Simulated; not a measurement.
Functionals compared on the (321) surface of beta tin in its 1x1 cell, outermost plane spacing 0.37 Å in the ideal cut (one of several cuts of this face), in the program (plane waves, PAW). The structure was relaxed with PBE; the other rows are single points on it, each with its references at the same level. Cutoff 420 eV (500 eV for r2SCAN).

Set-up: 16 atoms, 10.6 Å thick at the start; mesh 9x5x1; 0.1 eV smearing; dipole correction on; all atoms relaxed; held to the start's symmetry, so lower structures may exist; no spin, no spin-orbit, no U. These notes are the PBE run's.

```csv
functional,surface energy (J/m²),work function of the top face (eV),rough cost of the single point
PBE,0.42,4.21,–
LDA,0.61,4.47,roughly 5 core-minutes
PBEsol,0.55,4.29,about 4 core-minutes (a rough figure)
RPBE,0.31,4.11,very roughly 4 core-minutes
r2SCAN,0.48,4.39,around 9 core-minutes (rough)
```

The program is a quantum-chemistry and plane-wave code.
